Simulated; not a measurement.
Cells marked so need not be the phases stable at ambient conditions, and some may be hypothetical.

The gap is the functional's own. No spin-orbit coupling. Mid-gap values are interpolated on the energy grid.

A. WSe2 (P-6m2, not sure to be the ambient phase, 3 atoms a cell, 21.8 Å³ an atom), along the normal of (101)
B. SnF2 (P4_12_12, not sure to be the ambient phase, 12 atoms a cell, 18.4 Å³ an atom, -2 GPa at this level), along the normal of (100)
C. Cs2PtBr6 (Fm-3m, not sure to be the ambient phase, 9 atoms a cell, 35.1 Å³ an atom), along the normal of (001)

### Question
Order them by mid-gap decay constant of the slowest evanescent state (lowest first) at the level r2SCAN.

### Answer
A (0.21 1/Å), C (0.28 1/Å), B (0.42 1/Å)
